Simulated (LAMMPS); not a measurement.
Molecular dynamics of NiAl (CsCl type), a cell 115 Å long along the (001) normal (6318 atoms) with 60 % of it melted and the whole then held at 1520 K and zero normal pressure.

Computed with classical MD, pair style meam, file MoCoNiVFeAlCr_2nn.meam; code LAMMPS.

Problem. Give the direction, the interface speed (growth positive) as this potential yields it.

Solution. direction: the crystal grows; interface speed (growth positive): 18.2 ± 0.7 m/s.
